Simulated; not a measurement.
Step 3 of the relaxation of Hf vacancy in polar orthorhombic HfO2, charge −3: positions (Å) and forces (eV/Å). Method: PBE, PAW (plane waves to 420 eV). 2×2×2 shifted k-points, spin-polarised from a moment of 1 μB. The relaxation began from the geometry relaxed at the charge before, with small random moves.

```
95
Lattice="10.5877 0.0000 0.0000 0.0000 10.1382 0.0000 0.0000 0.0000 10.2024" Properties=species:S:1:pos:R:3:forces:R:3 pbc="T T T"
Hf     2.4449     1.3955     3.8420    0.0215    0.1302    0.0176
Hf     2.7703     3.6653     1.2876   -0.0778   -0.0186    0.0251
Hf     5.1085     3.7206     3.8425   -0.0392   -0.0066    0.0283
O      0.6699     0.4372     3.7280   -0.0014   -0.0853   -0.1485
O      1.4010     2.8931    -0.0683    0.0177    0.0232   -0.0620
O      1.4697     2.8037     2.6486   -0.0487    0.0517    0.0523
O      2.0405     0.2495     0.4677   -0.0131   -0.0883    0.0896
O      3.3668     4.7449     3.1735    0.0538    0.0176    0.0258
O      3.9087     2.2931     0.0361    0.0129   -0.0257   -0.0322
O      4.0642     2.3542     2.5667   -0.0375   -0.0111    0.0140
O      4.5669     4.7251     0.5761    0.0080   -0.0178   -0.0027
Hf     0.2113     1.3325     6.3416    0.0021    0.1556    0.0970
Hf     2.4163     1.3391     9.0116   -0.0670    0.0708   -0.0343
Hf     2.8211     3.7035     6.4135   -0.0642   -0.0706   -0.0043
Hf     5.1131     3.7092     8.9682    0.0249   -0.0454   -0.0615
O      0.6969     0.3412     8.2164    0.0108   -0.0734    0.0035
O      1.2587     2.7813     5.1419   -0.0148    0.0370    0.0452
O      1.4065     2.7027     7.6406    0.0278   -0.0263   -0.0003
O      2.0549     0.4006     5.8215   -0.0680   -0.0714   -0.0300
O      3.3466     4.7155     8.2463    0.0146    0.0107    0.0074
O      3.8864     2.3428     5.1221    0.0373    0.0125    0.0082
O      4.0933     2.3614     7.6720    0.0112   -0.0131    0.0165
O      4.5968     4.7179     5.6969    0.0267    0.0030   -0.0017
Hf     0.1556     6.4143     1.3441    0.0341   -0.0450   -0.0399
Hf     2.4499     6.4243     3.8709    0.0254   -0.1019    0.0286
Hf     2.7908     8.7853     1.3079    0.0340   -0.0006   -0.1263
Hf     5.1066     8.7987     3.8440    0.0602   -0.0565    0.0326
O      0.7118     5.4293     3.1666   -0.0603    0.0738   -0.0052
O      1.2021     7.7570     0.0577   -0.0140   -0.0394   -0.0174
O      1.3924     7.8598     2.6273    0.0062   -0.0049    0.0391
O      1.9675     5.4659     0.6652   -0.0485    0.0397    0.0171
O      3.3381     9.8103     3.1209    0.0056    0.0125    0.0073
O      3.8679     7.4132     0.0308    0.0012    0.0197    0.0119
O      4.0623     7.4008     2.5938    0.0090    0.0127    0.0206
O      4.6372     9.7504     0.6113   -0.0465    0.0291    0.0198
Hf     0.1751     6.3878     6.4587   -0.0093    0.0130    0.0219
Hf     2.4608     6.3912     9.0045   -0.0090    0.0407   -0.0206
Hf     2.8401     8.7697     6.4558    0.0042   -0.0049    0.0237
Hf     5.1337     8.7867     8.9670   -0.0452   -0.0326    0.0286
O      0.7048     5.3960     8.2731   -0.0160   -0.0199   -0.0174
O      1.2178     7.7954     5.1882   -0.0317    0.0121   -0.0309
O      1.4721     7.7693     7.7231    0.0052   -0.0450   -0.0148
O      1.9648     5.4320     5.7239   -0.0243    0.0611   -0.0029
O      3.3939     9.7859     8.2384    0.0226    0.0150   -0.0326
O      3.8691     7.4142     5.1402   -0.0122    0.0090   -0.0078
O      4.1033     7.4021     7.6913    0.0218   -0.0042   -0.0122
O      4.6172     9.7841     5.6798   -0.0031    0.0053    0.0054
Hf     5.4474     1.3620     1.2968    0.1059   -0.0222    0.0172
Hf     7.7888     1.3855     3.8103    0.0457    0.1544   -0.0187
Hf     8.1416     3.6729     1.3146   -0.0126   -0.0838    0.0148
Hf    10.3989     3.6350     3.7719    0.1900   -0.0638   -0.0213
O      6.0052     0.3575     3.1451   -0.0425   -0.0287    0.0088
O      6.4702     2.7101     0.0266   -0.0056    0.0008   -0.0136
O      6.6492     2.7545     2.5637   -0.0052    0.0087    0.0194
O      7.2387     0.3701     0.6059   -0.0093   -0.0157   -0.0010
O      8.6739     4.7879     3.1216   -0.0151    0.0349   -0.0089
O      9.0345     2.4939    -0.0904   -0.0001    0.0181    0.0151
O      9.2122     2.3937     2.6215   -0.0216   -0.0046    0.0103
O      9.9057     4.7192     0.6105   -0.0026    0.0696    0.0321
Hf     5.4844     1.3520     6.4045    0.0632    0.0588   -0.0228
Hf     7.7892     1.3734     8.9659   -0.0071    0.0312   -0.0412
Hf     8.1601     3.7182     6.4020    0.0644   -0.0410    0.0162
Hf    10.4406     3.6334     9.0186   -0.0370   -0.0935    0.0039
O      5.9951     0.3461     8.2299    0.0074   -0.0174   -0.0130
O      6.5390     2.7371     5.1188   -0.0027   -0.0379    0.0164
O      6.7432     2.7307     7.6774   -0.0279   -0.0137   -0.0042
O      7.2593     0.3618     5.7099   -0.0010   -0.0110    0.0212
O      8.6689     4.7362     8.1874    0.0066    0.0376    0.0181
O      9.2044     2.3224     5.1309   -0.0857   -0.0145   -0.0038
O      9.3915     2.3055     7.6440    0.0050    0.0027   -0.0248
O      9.8948     4.7220     5.6635   -0.0185   -0.0093    0.0311
Hf     5.4684     6.4132     1.3094   -0.0169    0.0405   -0.0413
Hf     7.7713     6.4424     3.8525    0.0279   -0.0630    0.0503
Hf     8.1673     8.8195     1.3138   -0.0655    0.0408    0.0055
Hf    10.3925     8.7968     3.9266   -0.0365   -0.0229    0.0262
O      6.0046     5.4231     3.1419    0.0057    0.0197   -0.0159
O      6.5147     7.7871     0.0379    0.0318   -0.0298    0.0157
O      6.7016     7.7971     2.5905   -0.0096    0.0088    0.0081
O      7.2078     5.3905     0.5747    0.0113    0.0160   -0.0080
O      8.6391     9.7687     3.1932    0.0111   -0.0266    0.0071
O      9.1388     7.3188     0.0620    0.0304    0.0233    0.0525
O      9.3491     7.4163     2.6029    0.0259   -0.0056    0.0318
O      9.8516     9.6415     0.5734   -0.0132   -0.0139    0.0257
Hf     5.4784     6.4126     6.4047   -0.0348   -0.0204    0.0089
Hf     7.7792     6.3861     8.9714   -0.0181    0.0537   -0.0667
Hf     8.1075     8.7924     6.4466    0.0151    0.0009   -0.0080
Hf    10.4064     8.8342     9.0235    0.0700    0.0249   -0.1031
O      5.9968     5.3992     8.2296    0.0282   -0.0031    0.0228
O      6.5018     7.8050     5.1410   -0.0022    0.0111   -0.0112
O      6.7277     7.7689     7.6982    0.0316    0.0085   -0.0059
O      7.2388     5.4155     5.6876   -0.0045    0.0237   -0.0226
O      8.6110     9.7676     8.2851    0.0099    0.0210   -0.0444
O      9.1463     7.4061     5.1608    0.0125    0.0166   -0.0280
O      9.3828     7.4161     7.7141   -0.0102    0.0009    0.0299
O      9.8822     9.7211     5.8189   -0.0406   -0.0328    0.0370
```

The cell's energy here lies 0.11 eV above the relaxed end, reached after 13 steps.
